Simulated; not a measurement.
Start of a relaxation of (BeTe)7/(MgSe)7 zinc blende (110) superlattice on MgSe (MgSe held in this type, which need not be the stable form):

```
CELL_PARAMETERS angstrom
      4.23930     0.00000     0.00000
      0.00000     5.99490     0.00000
      0.00000     0.00000    28.24572
ATOMIC_POSITIONS crystal
  Be 0.00000 0.00000 0.00000
  Te 0.50000 0.25000 0.00000
  Be 0.50000 0.50000 0.06781
  Te 0.00000 0.75000 0.06781
  Be 0.00000 0.00000 0.13563
  Te 0.50000 0.25000 0.13563
  Be 0.50000 0.50000 0.20344
  Te 0.00000 0.75000 0.20344
  Be 0.00000 0.00000 0.27126
  Te 0.50000 0.25000 0.27126
  Be 0.50000 0.50000 0.33907
  Te 0.00000 0.75000 0.33907
  Be 0.00000 0.00000 0.40688
  Te 0.50000 0.25000 0.40688
  Mg 0.50000 0.50000 0.47831
  Se 0.00000 0.75000 0.47831
  Mg 0.00000 0.00000 0.55336
  Se 0.50000 0.25000 0.55336
  Mg 0.50000 0.50000 0.62840
  Se 0.00000 0.75000 0.62840
  Mg 0.00000 0.00000 0.70344
  Se 0.50000 0.25000 0.70344
  Mg 0.50000 0.50000 0.77849
  Se 0.00000 0.75000 0.77849
  Mg 0.00000 0.00000 0.85353
  Se 0.50000 0.25000 0.85353
  Mg 0.50000 0.50000 0.92857
  Se 0.00000 0.75000 0.92857
```

The numbers are results of PBE (plane waves to 420 eV, PAW), not measurements. Scalar-relativistic, without spin–orbit coupling. Its k-point mesh 6×4×1, Fermi–Dirac width 0.01 eV.

Held fixed: cell quantities a, b, angles; free forces relaxed under 0.02 eV/Å.

Question: What does it relax into, and how much energy is released?

Answer: The energy falls by 0.944 eV, and the end has space group Pmm2, which the start had and the run cannot lower.

```
CELL_PARAMETERS angstrom
      4.23930     0.00000     0.00000
      0.00000     5.99490     0.00000
      0.00000     0.00000    28.49878
ATOMIC_POSITIONS crystal
  Be 0.00000 0.97465 0.99623
  Te 0.50000 0.21097 0.99916
  Be 0.50000 0.47017 0.06651
  Te 0.00000 0.71417 0.06497
  Be 0.00000 0.97033 0.13425
  Te 0.50000 0.21544 0.13495
  Be 0.50000 0.47005 0.20344
  Te 0.00000 0.71556 0.20344
  Be 0.00000 0.97033 0.27263
  Te 0.50000 0.21544 0.27193
  Be 0.50000 0.47017 0.34037
  Te 0.00000 0.71417 0.34191
  Be 0.00000 0.97465 0.41066
  Te 0.50000 0.21097 0.40772
  Mg 0.50000 0.52683 0.48073
  Se 0.00000 0.78145 0.47838
  Mg 0.00000 0.03342 0.55362
  Se 0.50000 0.28296 0.55575
  Mg 0.50000 0.53423 0.62953
  Se 0.00000 0.78451 0.62858
  Mg 0.00000 0.03305 0.70344
  Se 0.50000 0.28305 0.70344
  Mg 0.50000 0.53423 0.77735
  Se 0.00000 0.78451 0.77830
  Mg 0.00000 0.03342 0.85327
  Se 0.50000 0.28296 0.85114
  Mg 0.50000 0.52683 0.92616
  Se 0.00000 0.78145 0.92851
```
